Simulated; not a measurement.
Electronic density of states of amorphous In24O39Y2, density 6.39 g/cm³, on a 2×2×2 Γ-centred mesh with a Gaussian width of 0.1 eV; energies count from the Fermi level, whose place inside the gap is arbitrary. Cell and mesh are small, so fine structure isn't converged. Level of theory: PBE, scalar-relativistic without spin-orbit coupling (plane waves to 420 eV, PAW). Sampling: a 2×2×2 Γ-centred mesh; Fermi-Dirac width 0.02 eV; no spin polarisation. At PBE the levels at the filled edge of the gap are localised (band-tail or defect states), and the nearest spread-out levels lie 1.0 eV apart at the zone centre.

Preparation: random packing, a CHGNet melt and quench, and a DFT relaxation. O atoms were pushed apart under 1.9 Å during the dynamics, to hinder bonds among them. The hot cell started wider than the set density and was brought back towards it in steps. It is the lowest in DFT energy of 2 quenches. It is a model cell: composition and starting density were chosen by hand, and all elements were melted together. No dispersion term was used. Its density started from a set value of 6.39 and ended at 6.39 g/cm³. Cooling (nominally 330 K/ps over its main leg) ran many orders faster than in experiment, which tends to leave more defects and strain. A cell of this size samples the disorder only roughly. The volume was held where the preparation left it, at a PBE pressure of 1.6 GPa. Stress components on the final sampling reach 2.6 GPa. Cycles of charging lowered its energy after that relaxation.

(E - EF (eV), states/(eV atom)): (-12.00, 0.55); (-11.90, 0.49); (-11.80, 0.50); (-11.70, 0.39); (-11.60, 0.11); (-11.50, 0.01); (-11.40, 0.00); (-11.30, 0.00); (-11.20, 0.00); (-11.10, 0.00); (-11.00, 0.00); (-10.90, 0.00); (-10.80, 0.00); (-10.70, 0.00); (-10.60, 0.00); (-10.50, 0.00); (-10.40, 0.00); (-10.30, 0.00); (-10.20, 0.00); (-10.10, 0.00); (-10.00, 0.00); (-9.90, 0.00); (-9.80, 0.00); (-9.70, 0.00); (-9.60, 0.00); (-9.50, 0.00); (-9.40, 0.00); (-9.30, 0.00); (-9.20, 0.00); (-9.10, 0.00); (-9.00, 0.00); (-8.90, 0.00); (-8.80, 0.00); (-8.70, 0.00); (-8.60, 0.00); (-8.50, 0.00); (-8.40, 0.00); (-8.30, 0.00); (-8.20, 0.00); (-8.10, 0.00); (-8.00, 0.00); (-7.90, 0.00); (-7.80, 0.00); (-7.70, 0.00); (-7.60, 0.00); (-7.50, 0.00); (-7.40, 0.00); (-7.30, 0.00); (-7.20, 0.00); (-7.10, 0.00); (-7.00, 0.00); (-6.90, 0.00); (-6.80, 0.00); (-6.70, 0.00); (-6.60, 0.00); (-6.50, 0.00); (-6.40, 0.00); (-6.30, 0.00); (-6.20, 0.03); (-6.10, 0.21); (-6.00, 0.42); (-5.90, 0.41); (-5.80, 0.45); (-5.70, 0.44); (-5.60, 0.44); (-5.50, 0.45); (-5.40, 0.41); (-5.30, 0.44); (-5.20, 0.41); (-5.10, 0.35); (-5.00, 0.32); (-4.90, 0.36); (-4.80, 0.40); (-4.70, 0.33); (-4.60, 0.27); (-4.50, 0.30); (-4.40, 0.33); (-4.30, 0.41); (-4.20, 0.42); (-4.10, 0.46); (-4.00, 0.53); (-3.90, 0.57); (-3.80, 0.55); (-3.70, 0.55); (-3.60, 0.58); (-3.50, 0.60); (-3.40, 0.59); (-3.30, 0.60); (-3.20, 0.67); (-3.10, 0.72); (-3.00, 0.65); (-2.90, 0.63); (-2.80, 0.69); (-2.70, 0.76); (-2.60, 0.73); (-2.50, 0.74); (-2.40, 0.79); (-2.30, 0.83); (-2.20, 0.84); (-2.10, 0.86); (-2.00, 0.92); (-1.90, 0.95); (-1.80, 0.92); (-1.70, 0.95); (-1.60, 1.01); (-1.50, 1.04); (-1.40, 1.08); (-1.30, 1.17); (-1.20, 1.20); (-1.10, 1.12); (-1.00, 1.10); (-0.90, 1.04); (-0.80, 0.87); (-0.70, 0.58); (-0.60, 0.19); (-0.50, 0.05); (-0.40, 0.14); (-0.30, 0.11); (-0.20, 0.02); (-0.10, 0.00); (0.00, 0.00); (0.10, 0.00); (0.20, 0.01); (0.30, 0.02); (0.40, 0.01); (0.50, 0.00); (0.60, 0.00); (0.70, 0.00); (0.80, 0.00); (0.90, 0.00); (1.00, 0.00); (1.10, 0.00); (1.20, 0.00); (1.30, 0.02); (1.40, 0.05); (1.50, 0.05); (1.60, 0.05); (1.70, 0.04); (1.80, 0.01); (1.90, 0.02); (2.00, 0.06); (2.10, 0.10); (2.20, 0.12); (2.30, 0.05); (2.40, 0.05); (2.50, 0.10); (2.60, 0.08); (2.70, 0.04); (2.80, 0.04); (2.90, 0.06); (3.00, 0.06); (3.10, 0.07); (3.20, 0.13); (3.30, 0.13); (3.40, 0.18); (3.50, 0.24); (3.60, 0.26); (3.70, 0.24); (3.80, 0.24); (3.90, 0.19); (4.00, 0.17); (4.10, 0.21); (4.20, 0.28); (4.30, 0.33); (4.40, 0.36); (4.50, 0.34); (4.60, 0.32); (4.70, 0.31); (4.80, 0.28); (4.90, 0.27); (5.00, 0.30); (5.10, 0.34); (5.20, 0.38); (5.30, 0.44); (5.40, 0.42); (5.50, 0.40); (5.60, 0.46); (5.70, 0.42); (5.80, 0.40); (5.90, 0.37); (6.00, 0.32); (6.10, 0.37); (6.20, 0.44); (6.30, 0.40); (6.40, 0.34); (6.50, 0.33); (6.60, 0.28); (6.70, 0.27); (6.80, 0.26); (6.90, 0.24); (7.00, 0.26)

The level gap on this mesh is 0.66 eV; the broadening fills part of it in the curve. The small bump near 0.3 eV is the bottom of the conduction band, met only at the zone centre. The empty stretch above it comes from the coarse mesh: the band rises steeply from there, and a dense mesh would fill the stretch.
